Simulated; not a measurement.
Start of a relaxation of (GaAs)6/(InAs)6 zinc blende (001) superlattice on GaAs:

```xyz
24
Lattice="4.0642 0.0000 0.0000 0.0000 4.0642 0.0000 0.0000 0.0000 36.6914" Properties=species:S:1:pos:R:3 pbc="T T T"
Ga     0.0000     0.0000     0.0000
As     2.0321     0.0000     1.4354
Ga     2.0321     2.0321     2.8709
As     0.0000     2.0321     4.3063
Ga     0.0000     0.0000     5.7418
As     2.0321     0.0000     7.1772
Ga     2.0321     2.0321     8.6126
As     0.0000     2.0321    10.0481
Ga     0.0000     0.0000    11.4835
As     2.0321     0.0000    12.9190
Ga     2.0321     2.0321    14.3544
As     0.0000     2.0321    15.7898
In     0.0000     0.0000    17.4120
As     2.0321     0.0000    19.0342
In     2.0321     2.0321    20.6564
As     0.0000     2.0321    22.2785
In     0.0000     0.0000    23.9007
As     2.0321     0.0000    25.5229
In     2.0321     2.0321    27.1451
As     0.0000     2.0321    28.7672
In     0.0000     0.0000    30.3894
As     2.0321     0.0000    32.0116
In     2.0321     2.0321    33.6337
As     0.0000     2.0321    35.2559
```

These are PBE (plane waves to 420 eV, PAW) values and carry that method's errors. Scalar-relativistic, without spin–orbit coupling. Its k-point mesh 8×8×1, Fermi–Dirac width 0.01 eV.

Held fixed: cell quantities a, b, angles; free forces relaxed under 0.02 eV/Å.

Question: What does it relax into, and how much energy is released?

Answer: The energy falls by 0.060 eV, and the end has space group P-4m2, which the start had and the run cannot lower.

```xyz
24
Lattice="4.0642 0.0000 0.0000 0.0000 4.0642 0.0000 0.0000 0.0000 37.1450" Properties=species:S:1:pos:R:3 pbc="T T T"
Ga     0.0000     0.0000     0.0822
As     2.0321     0.0000     1.5211
Ga     2.0321     2.0321     2.9583
As     0.0000     2.0321     4.3944
Ga     0.0000     0.0000     5.8303
As     2.0321     0.0000     7.2659
Ga     2.0321     2.0321     8.7016
As     0.0000     2.0321    10.1375
Ga     0.0000     0.0000    11.5736
As     2.0321     0.0000    13.0108
Ga     2.0321     2.0321    14.4497
As     0.0000     2.0321    15.8739
In     0.0000     0.0000    17.5442
As     2.0321     0.0000    19.2013
In     2.0321     2.0321    20.8596
As     0.0000     2.0321    22.5194
In     0.0000     0.0000    24.1788
As     2.0321     0.0000    25.8385
In     2.0321     2.0321    27.4982
As     0.0000     2.0321    29.1575
In     0.0000     0.0000    30.8173
As     2.0321     0.0000    32.4756
In     2.0321     2.0321    34.1327
As     0.0000     2.0321    35.8030
```
